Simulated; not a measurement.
Input for (Ga,V)N alloy cell Ga3VN4 (rock salt start):

Input:
```yaml
crystal:
  lattice:
    - [0.002269237, 5.540977987, 4.41050535]
    - [3.97281934, 0.571241056, 3.930250619]
    - [4.607558294, 5.675491999, -0.120688919]
  atoms:
    - { symbol: Ga, position: [-0.154982707, 0.001269925, 0.093328821] }
    - { symbol: Ga, position: [0.092649828, -0.001796076, 0.344267607] }
    - { symbol: Ga, position: [0.09248447, 0.500318211, -0.153934707] }
    - { symbol: V, position: [-0.1577495, 0.502384356, 0.591548325] }
    - { symbol: Ga, position: [0.59232699, 0.000164917, -0.153732324] }
    - { symbol: V, position: [0.343889725, 0.000919892, 0.591311845] }
    - { symbol: Ga, position: [0.344671919, 0.501154425, 0.093945579] }
    - { symbol: Ga, position: [0.592767177, 0.497793599, 0.343857589] }
    - { symbol: N, position: [0.159492522, 0.248708489, 0.402817593] }
    - { symbol: N, position: [0.404352393, 0.250222466, 0.658523966] }
    - { symbol: N, position: [0.4062914, 0.750611533, 0.156388227] }
    - { symbol: N, position: [0.156915197, 0.749386144, 0.907168078] }
    - { symbol: N, position: [0.90644198, 0.250576588, 0.156131399] }
    - { symbol: N, position: [0.656542251, 0.249433052, 0.907487848] }
    - { symbol: N, position: [0.65952536, 0.748561798, 0.402187477] }
    - { symbol: N, position: [0.904381141, 0.75029077, 0.65870243] }
basis:
  ecutwfc: 420
  ecutrho_ratio: 4
  xc_grid: 2
kpoints:
  mp_grid: { grid: [5, 5, 5] }
hamiltonian:
  xc: pbe
  dispersion: none
  pseudopotentials: { kind: paw }
scf:
  n_extra_bands: 25
  occupations: { method: fermi_dirac, width: 0.05 }
output:
  forces: true
  stress: true
relax:
  f_tol: 0.03
  max_steps: 90
  cell: { stress_tol: 0.15 }
```

The numbers are results of PBE (plane waves to 420 eV, PAW), not measurements. Scalar-relativistic, without spin–orbit coupling; the runs are not spin-polarised. Its k-point mesh 5×5×5, Fermi–Dirac width 0.05 eV.

### Question
What does the end of the output print (band table and long remarks left out, numbers rounded to eight decimals)?

### Answer
```
SCF converged after 6 iterations
Free energy (F): -31600.718602 eV
Harris-Foulkes:  -31600.718602 eV  (|F-HF|=2.47e-10)
Internal energy: -31600.665221 eV  (E = F + TS)
E sigma→0 (E₀):  -31600.691911 eV
Entropy (-TS):   -0.053381 eV (-3.336 meV/atom)
Fermi energy:    11.814941 eV
--- Per-component energies (eV) ---
  E_band       = -459.039574
  E_kinetic    = 2406.058485
  E_local      = -14502.127443  (includes V_loc(G=0)·N_el)
  E_nonlocal   = 2844.683565
  E_hartree    = 6564.737502
  E_xc         = -1149.883320
  E_vxc        = -1282.881642  (∫ρ·V_xc dr)
  E_paw        = -15199.519638  (= ΣΔE_a)
  E_vpaw       = -3054.248730  (= ΣTr[D̂ρ^β])
  E_aug_tail   = 0.000948  (compensation charges beyond the density's cutoff)
  E_ewald      = -12564.615320
  E_smearing   = -0.053381  (= −TS)
  E_closure    = 0.000000  (closes the sum)
  Σ components = -31600.718602   (vs F -31600.718602, Δ=0.00e0)
--- Forces (eV/Å), atoms counted from 1 ---
  atom   1  Ga     0.00073249     0.00158034    -0.00165414
  atom   2  Ga     0.00806528    -0.00171667     0.00251907
  atom   3  Ga    -0.00459999    -0.00214205    -0.00351635
  atom   4  V     -0.01040451    -0.00574682    -0.00115935
  atom   5  Ga    -0.00669219    -0.00533672     0.00554486
  atom   6  V      0.00056448     0.00015094    -0.00223266
  atom   7  Ga    -0.00442218    -0.00691419    -0.01193814
  atom   8  Ga     0.00049731     0.00809538     0.00063050
  atom   9  N      0.00205736     0.00625058     0.00840279
  atom  10  N      0.00197203     0.00272506    -0.00458218
  atom  11  N     -0.00286122     0.00103060     0.00261454
  atom  12  N      0.00206864     0.00671742     0.00190074
  atom  13  N      0.00007573    -0.00585346    -0.00056480
  atom  14  N      0.00135131    -0.00006700    -0.00093326
  atom  15  N      0.00854857    -0.00145541     0.00822385
  atom  16  N      0.00304013     0.00267725    -0.00324990
  max |Σ_I F_I| component: 6.74e-6 eV/Å
--- Stress (GPa, compression-positive) ---
       -0.057272       0.058423      -0.013555
        0.058423      -0.071961       0.037657
       -0.013555       0.037657      -0.091061
  P = ⅓ Tr σ = -0.0734 GPa (-0.734 kbar)
--- Relaxed structure (16 steps of the walk, 14 accepted, 1 SCFs on fresh bases) ---
  F+E_penalty+E_count = -31600.71860152 eV   max|allowed force component| = 1.194e-2 eV/Å   (the final SCF, on the basis selected at the relaxed cell)
  cell:  # Å, volume = 187.8889 Å³
    - [0.02505977, 5.56863165, 4.44953174]
    - [3.92420734, 0.64749919, 3.89335887]
    - [4.62767013, 5.69743767, -0.08994399]
  atoms:
    - { symbol: Ga, position: [-0.14803255, 0.00436370, 0.07902229] }
    - { symbol: Ga, position: [0.09453782, 0.01040372, 0.34739213] }
    - { symbol: Ga, position: [0.09622676, 0.49788363, -0.16019086] }
    - { symbol: V, position: [-0.20272064, 0.53953980, 0.61133796] }
    - { symbol: Ga, position: [0.59074727, -0.00137298, -0.15434627] }
    - { symbol: V, position: [0.38143522, -0.04315276, 0.60799104] }
    - { symbol: Ga, position: [0.33249705, 0.49466506, 0.11121964] }
    - { symbol: Ga, position: [0.59735393, 0.49624960, 0.33285754] }
    - { symbol: N, position: [0.14733931, 0.24970960, 0.42586801] }
    - { symbol: N, position: [0.41024801, 0.24891254, 0.65048940] }
    - { symbol: N, position: [0.40128106, 0.75408716, 0.15709315] }
    - { symbol: N, position: [0.16413038, 0.74514018, 0.90000326] }
    - { symbol: N, position: [0.91241353, 0.24537362, 0.14963841] }
    - { symbol: N, position: [0.65089350, 0.25888348, 0.90418858] }
    - { symbol: N, position: [0.66662798, 0.74838543, 0.38201852] }
    - { symbol: N, position: [0.90502151, 0.75092833, 0.65541695] }
```

Cost: roughly 27 core-minutes.
